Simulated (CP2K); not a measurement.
Several settings converged on K (Im-3m, 1 atom in the cell)

```
CELL_PARAMETERS angstrom
      4.59548     0.00000     0.00000
     -1.53183     4.33266     0.00000
     -1.53183    -2.16633     3.75219
ATOMIC_POSITIONS crystal
  K  0.00000 0.00000 0.00000
```

Base method: PBE, GPW, DZVP-MOLOPT-SR-GTH basis, GTH-PBE potentials (GTH_POTENTIALS) run with CP2K 2026.2.

Base settings: CUTOFF = 500 Ry; REL_CUTOFF = 40 Ry; SMEAR/METHOD = FERMI_DIRAC; ELECTRONIC_TEMPERATURE = 1160.45 K; KPOINTS/SCHEME = MONKHORST-PACK 4 4 4; GAMMA_CENTERED = T; XC_FUNCTIONAL = PBE; K/BASIS_SET = DZVP-MOLOPT-SR-GTH-q9; K/POTENTIAL = GTH-PBE-q9; METHOD = GPW.

**The width of Fermi-Dirac smearing**

In this ladder: KPOINTS/SCHEME = MONKHORST-PACK 7 7 7; GAMMA_CENTERED = default.

Narrow widths need finer meshes than wide ones, so the last steps can hold mesh noise.

Only quantities that move along the ladder and can be compared are tabulated; pressure and forces are left out, as mesh noise rules them at narrow widths.

| ELECTRONIC_TEMPERATURE | free energy less the last step's (meV/atom) | energy extrapolated to zero width less the last step's (meV/atom) |
|---|---|---|
| 11604.5 K | -1095.96 | -126.87 |
| 5802.26 K | -263.28 | -8.42 |
| 3481.36 K | -63.49 | 0.41 |
| 2320.9 K | 0.00 | 0.00 |

Widest ELECTRONIC_TEMPERATURE that holds the free energy within 5 meV/atom: not settled: the last two steps still differ by 63 meV/atom, over half the tolerance, so the ladder does not show it.

Widest ELECTRONIC_TEMPERATURE that holds the energy extrapolated to zero width within 1 meV/atom of the last step, with all finer ones: 3481.36 K; the step before is off by 8.4 meV/atom.

The extrapolation to zero width removes most of the smearing's effect on the energy.

**The width of Methfessel-Paxton smearing**

In this ladder: SMEAR/METHOD = METHFESSEL_PAXTON; ELECTRONIC_TEMPERATURE = default; KPOINTS/SCHEME = MONKHORST-PACK 7 7 7; GAMMA_CENTERED = default.

Narrow widths need finer meshes than wide ones, so the last steps can hold mesh noise.

Only quantities that move along the ladder and can be compared are tabulated; pressure and forces are left out, as mesh noise rules them at narrow widths.

| SIGMA | free energy less the last step's (meV/atom) |
|---|---|
| 1 eV | 1.82 |
| 0.5 eV | -1.19 |
| 0.3 eV | -2.17 |
| 0.2 eV | -1.19 |
| 0.1 eV | -0.55 |
| 0.05 eV | 0.00 |

State of the free energy at the end of the ladder: still drifting one way, by 1.2 meV/atom over the last two steps, so the last step is no safe reference.

On the base run: the starting cell has typed, rounded lattice constants, without a prior relaxation at this level. Its lattice was rescaled by up to half a per cent. Values carry the incompleteness of an atom-centred basis. Without a gap this mesh is coarse (it stands for a supercell whose shortest vector is 18 Å).

Left out of this page: 3 runs of the series outside the window shown, repeating another row's setting, or not comparable.
